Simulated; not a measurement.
**fcc Pt (1 1 1) on LaWN3 (0 0 1) (film strained to the substrate, started from cuts of the bulks and a machine-learned relaxation)**

A periodic stack without vacuum, fcc Pt (1 1 1) on LaWN3 (0 0 1) (film strained to the substrate, started from cuts of the bulks and a machine-learned relaxation): substrate slab La6W6N18, film Pt16, surface cells [[-1, -1], [0, -1]] and [[2, 0], [0, 2]], film strained by +1.6 and +1.6 %, outermost planes W/LaN and Pt/Pt as cut, which need not be the usual terminations and can put a slab off its formula.

The start was prepared with a machine-learned potential, and the result is one local minimum, with the in-plane cell held and forces under 0.04 eV/Å; the film can end far from its bulk form.

Computed with PBE (plane waves to 420 eV, PAW). Spin–orbit coupling is left out; the runs are not spin-polarised. Its k-point mesh 5×5×1, Fermi–Dirac width 0.05 eV.

| Item | Result |
|---|---|
| interface area | 28.2 Å² |
| period | 23.68 Å |
| gaps between the outermost planes at the two interfaces | 1.92 and 1.90 Å |
| La–Pt contacts across the interfaces within 1.22 times the sum of covalent radii | 12, mean 3.63 Å |
| Pt–W contacts across the interfaces within 1.22 times the sum of covalent radii | 7, mean 3.13 Å |
| N–Pt contacts across the interfaces within 1.22 times the sum of covalent radii | 4, mean 2.09 Å |

```
CELL_PARAMETERS angstrom
      5.69917    -0.00296     0.18895
      2.84740     4.93472     0.24125
     -2.49743    -1.72056    23.57070
ATOMIC_POSITIONS crystal
  La 0.73022 0.77693 0.08982
  La 0.79926 0.80047 0.39213
  W  0.76376 0.79311 0.24203
  W  0.86166 0.80301 0.54120
  N  0.03831 0.94778 0.48083
  N  0.48765 0.03512 0.47467
  N  0.95585 0.49473 0.47967
  N  0.18509 0.61603 0.58249
  N  0.63469 0.71632 0.57880
  N  0.73917 0.16509 0.57624
  La 0.10464 0.12924 0.29015
  La 0.19034 0.15481 0.57159
  W  0.15088 0.13271 0.43682
  W  0.07417 0.11861 0.14369
  N  0.29684 0.25029 0.09558
  N  0.78346 0.25630 0.06266
  N  0.27929 0.75572 0.09286
  N  0.36178 0.97434 0.19634
  N  0.85030 0.00118 0.17269
  N  0.86666 0.49139 0.17486
  La 0.51466 0.46842 0.49522
  La 0.42850 0.45411 0.19226
  W  0.40517 0.43004 0.05099
  W  0.45534 0.46363 0.34092
  N  0.65928 0.61075 0.28766
  N  0.12042 0.66416 0.27122
  N  0.60471 0.14536 0.28235
  N  0.76350 0.29986 0.38815
  N  0.22914 0.36483 0.37388
  N  0.29527 0.83976 0.37486
  Pt 0.21275 0.17723 0.68631
  Pt 0.21274 0.66280 0.66781
  Pt 0.71813 0.17629 0.66347
  Pt 0.69765 0.68532 0.66512
  Pt 0.89382 0.86215 0.76435
  Pt 0.88207 0.37300 0.76956
  Pt 0.39629 0.85211 0.77111
  Pt 0.40914 0.36514 0.76909
  Pt 0.59210 0.54402 0.86587
  Pt 0.59302 0.04434 0.86320
  Pt 0.09053 0.54748 0.86200
  Pt 0.07583 0.05263 0.86526
  Pt 0.29172 0.22473 0.95758
  Pt 0.29300 0.72879 0.95972
  Pt 0.81339 0.22015 0.97096
  Pt 0.79625 0.72739 0.96130
```
